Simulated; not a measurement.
Si vacancy + 4 H in beta Si3N4

The numbers are results of PBE, PAW (plane waves to 420 eV), not measurements. Details: 84-site cell; 2×2×2 shifted k-points; start: the Si(2,4-fold) site; 4 H on the vacancy's neighbours; finite-size errors of tenths of an eV; flagged in the runs: a host whose relaxation on this sampling wasn't shown to rest.

Neighbours after relaxation, in Å: of the emptied site: H 0.94, H 1.29, H 1.40, H 1.42; of the H atom: N 1.02, H 1.75, H 1.75, H 2.00, N 2.09, Si 2.22; of the H atom: N 1.03, H 2.00.

Formation energies E_f are those of the neutral cell. Chemical conditions: N-rich (Δμ(Si) = -2.47 eV, Δμ(H) = -0.34 eV, bounded by NH3 molecule; only phases computed here count, gases as isolated molecules at 0 K). Reference phases: H: H2 molecule in a box, Si: silicon.

```
charge         moment (μB)  largest move off a lattice site (Å)  E_f, N-rich (eV)
------  ------------------  -----------------------------------  ----------------
0       not spin-polarised                                 0.17              0.89
```

No other site or start that was run ended lower by more than 0.1 eV.

Flagged in the runs: a host whose relaxation on this sampling wasn't shown to rest.
